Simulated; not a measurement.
A constructed model of the (0001) surface of wurtzite CdS (in the relaxation 3 Mg–S bonds formed; 3 Cd–S bonds broke), Cd-terminated, 2x2 Mg adatom set at H3, which on relaxation took the site of a surface Cd and pushed that Cd out to sit above it as the adatom (bottom of the slab: 2 H on 4 bottom sites)

Level of theory: PBE (plane waves to 420 eV, PAW).

Model: 35-atom slab, 14.2 Å thick at the start with caps and adatoms, 3x3x1 mesh, Fermi-Dirac 0.025 eV, dipole correction, 8 atoms held, the rest relaxed; symmetry of the start imposed; no spin, no spin-orbit, no U. In PBE it is, or lies within 0.01 eV a 1x1 cell of, the lowest of the 2 structures of its composition computed so far; subsurface sites and larger cells were not tried.

| Quantity | Value |
|---|---|
| gap of the slab on its k-mesh | 0.44 eV |
| highest filled level below the top vacuum level | 3.90 eV |
| energy released by relaxation | 2.50 eV |
| cost | around 100 core-minutes (rough) |
